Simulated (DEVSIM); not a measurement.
Structure: CdTe p-i-n diode, at 300 K.

Layer 1 from the left is CdTe, thickness (μm) 0.240, Na (cm⁻³) 2e17, τn (s) 6.8e-8, τp (s) 6.8e-8. Layer 2 from the left is CdTe, thickness (μm) 0.640, Nd (cm⁻³) 3.2e12, τn (s) 6.8e-8, τp (s) 6.8e-9. Layer 3 from the left is CdTe, thickness (μm) 0.340, Nd (cm⁻³) 3.5e17, τn (s) 6.8e-8, τp (s) 6.8e-8.

Left contact: ohmic. Right contact: ohmic. Voltage is applied to the left contact. Recombination: SRH at mid-gap. Mobility is μmin + (μ − μmin)/(1 + (N/Nref)^α).

This is a model device: material constants are rounded textbook-type values typed into the input, and sizes, dopings and lifetimes were drawn at random. Values at 300 K.

CdTe: gap (eV) 1.5, affinity (eV) 4.28, permittivity 10.2, Nc (cm⁻³) 8e17, Nv (cm⁻³) 1.8e19, μn (cm²/Vs) 1000, μp (cm²/Vs) 80, μn,min 100, μp,min 10, Nref,n 1e17, Nref,p 1e17, αn 0.6, αp 0.6.

Model (solved in DEVSIM): 1D drift-diffusion, Boltzmann statistics, complete ionisation; no tunnelling, impact ionisation, image-force lowering or self-heating.

Q: What does the simulation give for the dark forward voltage at 1 A/cm², the dark forward voltage at 100 A/cm², the potential step across the device at zero bias?

A: dark forward voltage at 1 A/cm² 1.092 V; dark forward voltage at 100 A/cm² 1.218 V; potential step across the device at zero bias 1.362 V.
